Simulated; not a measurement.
La2O3: pressure series

Take La$_{2}$O$_{3}$ (space group P-3m1, No. 164) as the base.

```cif
data_La2O3
_chemical_formula_sum 'La2 O3'
_space_group_name_H-M_alt 'P-3m1'
_space_group_IT_number 164
_space_group_name_Hall '-P 3 2"'
_cell_length_a 3.90615
_cell_length_b 3.90615
_cell_length_c 6.03989
_cell_angle_alpha 90.000
_cell_angle_beta 90.000
_cell_angle_gamma 120.000
loop_
_atom_site_label
_atom_site_type_symbol
_atom_site_symmetry_multiplicity
_atom_site_Wyckoff_symbol
_atom_site_fract_x
_atom_site_fract_y
_atom_site_fract_z
_atom_site_occupancy
La1 La 2 d 0.66667 0.33333 0.24537 1
O1 O 2 d 0.33333 0.66667 0.35398 1
O2 O 1 a 0.00000 0.00000 0.00000 1
```

Cell and atoms are relaxed at each pressure.

Method: PBEsol, PAW, 420 eV (no SOC).

| P (GPa) | V (Å³/atom) |
|---|---|
| -2.00 | 16.246 |
| -1.00 | 16.101 |
| 0.30 | 15.922 |
| 0.70 | 15.868 |
| 1.50 | 15.763 |
| 3.00 | 15.575 |
| 4.99 | 15.338 |
| 7.50 | 15.062 |
| 10.00 | 14.807 |

A third-order Birch–Murnaghan fit to these points gives V₀ = 15.96 Å³/atom, B₀ = 117 GPa and B₀′ = 3.5. At pressure 10 GPa the volume is 92.8 % of V₀.

Between the base and pressure 10 GPa the gap moves from 3.77 eV to 3.73 eV, a mean slope of -4.2 meV/GPa.

Load acts through the strain it causes; cell and atoms are relaxed under it. No phonon test of stability was made. Competing high-pressure phases were not computed. The base started in C2/m and relaxed to P-3m1 at this level.
